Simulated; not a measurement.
Starting structure for N on the 1x1 (111) surface of fcc Pt, one in a 2x1 cell, started at the site 'bridge Pt-Pt (span 2.8 Å)'.

```yaml
crystal:
  lattice:
    - [5.61443, 0.00000, 0.00000]
    - [-1.40361, 2.43112, 0.00000]
    - [0.00000, 0.00000, 26.00000]
  atoms:
    - { symbol: Pt, position: [0.16667, 0.66667, 0.36788] }
    - { symbol: Pt, position: [0.66667, 0.66667, 0.36788] }
    - { symbol: Pt, position: [0.33333, 0.33333, 0.45641] }
    - { symbol: Pt, position: [0.83333, 0.33333, 0.45641] }
    - { symbol: Pt, position: [0.00000, 0.00000, 0.54359] }
    - { symbol: Pt, position: [0.50000, 0.00000, 0.54359] }
    - { symbol: Pt, position: [0.16667, 0.66667, 0.63212] }
    - { symbol: Pt, position: [0.66667, 0.66667, 0.63212] }
    - { symbol: N, position: [0.16667, 0.16667, 0.69366] }
```

Computed with PBE (plane waves to 420 eV, PAW).

Set-up: 9 atoms, 6.9 Å thick at the start under the adsorbate (thin: gaps and levels are the slab's own); mesh 6x12x1; 0.1 eV smearing; dipole correction on; 4 atoms held, the rest relaxed; symmetry of the start imposed; no spin, no spin-orbit, no U, no dispersion correction. Held atoms (counted from 1): 1, 2, 3, 4.

Question: Which atoms move most when this structure relaxes, how far, and what energy is gained?

Answer: the energy falls by 1.78 eV. At the end it is bonded to 3 Pt. In PBE it is, or lies within 0.03 eV of, the lowest of the starts that converged. Moves over a fifth of the largest (Å, atoms counted from 1):

| atom | Δx | Δy | Δz |
|---|---|---|---|
| N9 | 0.73 | 0.42 | -0.39 |
| Pt7 | -0.09 | -0.05 | 0.16 |

Path of the relaxation:

```csv
step,E − E_final (eV),largest force component (eV/Å)
1,1.780,3.462
2,1.227,0.938
4,0.640,1.475
5,0.160,1.327
7,0.021,0.338
8,0.002,0.112
10,0.000,0.007
11,0.000,0.007
```
